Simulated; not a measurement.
**Worked sum: formation energy of the neutral H_i in BP (zinc blende, F-43m)**

We look at the formation energy of the neutral H_i in BP (zinc blende, F-43m). Reaction: 32 BP (zinc blende) + 1/2 H2 (gas) → cell A.

A: a supercell of 64 sites of BP (zinc blende, F-43m) with H off the lattice sites (4 P at 1.96–1.99 Å and 6 B at 2.28–2.30 Å); an odd number of electrons; spin state with PBE: net moment 1.0 μB a cell.

The program with PAW potentials; structures come from PBE relaxations, nuclei static, no net charge. The program runs with its PAW set soft_1. Other levels take these structures. The lattices are those relaxed with PBE, so at other levels the solids can be strained, which adds to the spread. Larger cells are relaxed from a start prepared with the learned potential CHGNet, on a coarser mesh till forces fall under 0.03 eV/Å, which some starts already meet. A dispersion term (D3(BJ), or D4 for r2SCAN) was computed beside these levels and is taken off wherever the name lacks it. Space groups of crystals are read within 0.01 Å. Spin states are those reached from the starting moments, not proven ground states. H sits near the tetrahedral site among four P; other sites, such as the bond centre, are not compared here and may lie lower. Mesh and cell size may move defect energies by 0.1 eV or more. The value holds for the reservoirs listed; other chemical potentials shift it.

Total energies of the cells in eV, at zero smearing width. They compare only within one column; the weights balance every element.

```
cell              atoms  weight        r2SCAN    PBE+D3(BJ)
----------------  -----  ------  ------------  ------------
A: BP:H_i            65      +1  -29346.99945  -29232.15917
BP (zinc blende)     64      −1  -29334.00398  -29218.90938
H2 (gas)              2    −1/2     -31.88931     -31.74649
```

r2SCAN: (-29346.99945) − (-29334.00398) − 1/2 × (-31.88931) = 2.949 eV.

PBE+D3(BJ): (-29232.15917) − (-29218.90938) − 1/2 × (-31.74649) = 2.623 eV.
